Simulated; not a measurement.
Start of a relaxation of (BAs)7/(ZnO)7 zinc blende (110) superlattice on BAs (ZnO held in this type, which need not be the stable form):

```
CELL_PARAMETERS angstrom
      3.40104     0.00000     0.00000
      0.00000     4.80885     0.00000
      0.00000     0.00000    23.04997
ATOMIC_POSITIONS crystal
  B  0.00000 0.00000 0.00000
  As 0.50000 0.25000 0.00000
  B  0.50000 0.50000 0.07378
  As 0.00000 0.75000 0.07378
  B  0.00000 0.00000 0.14755
  As 0.50000 0.25000 0.14755
  B  0.50000 0.50000 0.22133
  As 0.00000 0.75000 0.22133
  B  0.00000 0.00000 0.29510
  As 0.50000 0.25000 0.29510
  B  0.50000 0.50000 0.36888
  As 0.00000 0.75000 0.36888
  B  0.00000 0.00000 0.44265
  As 0.50000 0.25000 0.44265
  Zn 0.50000 0.50000 0.51408
  O  0.00000 0.75000 0.51408
  Zn 0.00000 0.00000 0.58316
  O  0.50000 0.25000 0.58316
  Zn 0.50000 0.50000 0.65224
  O  0.00000 0.75000 0.65224
  Zn 0.00000 0.00000 0.72133
  O  0.50000 0.25000 0.72133
  Zn 0.50000 0.50000 0.79041
  O  0.00000 0.75000 0.79041
  Zn 0.00000 0.00000 0.85949
  O  0.50000 0.25000 0.85949
  Zn 0.50000 0.50000 0.92857
  O  0.00000 0.75000 0.92857
```

Level of theory: PBE (plane waves to 420 eV, PAW). No spin–orbit coupling. Its k-point mesh 7×5×1, Fermi–Dirac width 0.01 eV.

Held fixed: cell quantities a, b, angles; free forces relaxed under 0.02 eV/Å.

Q: What does it relax into, and how much energy is released?

A: The energy falls by 3.727 eV, and the end has space group Pmm2, which the start had and the run cannot lower.

```
CELL_PARAMETERS angstrom
      3.40104     0.00000     0.00000
      0.00000     4.80885     0.00000
      0.00000     0.00000    22.99246
ATOMIC_POSITIONS crystal
  B  0.00000 0.94153 0.99266
  As 0.50000 0.19230 0.00195
  B  0.50000 0.43674 0.07502
  As 0.00000 0.68836 0.07139
  B  0.00000 0.93798 0.14645
  As 0.50000 0.18875 0.14796
  B  0.50000 0.43677 0.22133
  As 0.00000 0.68795 0.22133
  B  0.00000 0.93798 0.29620
  As 0.50000 0.18875 0.29469
  B  0.50000 0.43674 0.36763
  As 0.00000 0.68836 0.37126
  B  0.00000 0.94153 0.45000
  As 0.50000 0.19230 0.44070
  Zn 0.50000 0.54245 0.51436
  O  0.00000 0.80260 0.50770
  Zn 0.00000 0.07532 0.58335
  O  0.50000 0.30643 0.58633
  Zn 0.50000 0.57448 0.65382
  O  0.00000 0.81077 0.65103
  Zn 0.00000 0.07182 0.72133
  O  0.50000 0.30807 0.72133
  Zn 0.50000 0.57448 0.78883
  O  0.00000 0.81077 0.79162
  Zn 0.00000 0.07532 0.85930
  O  0.50000 0.30643 0.85633
  Zn 0.50000 0.54245 0.92829
  O  0.00000 0.80260 0.93495
```
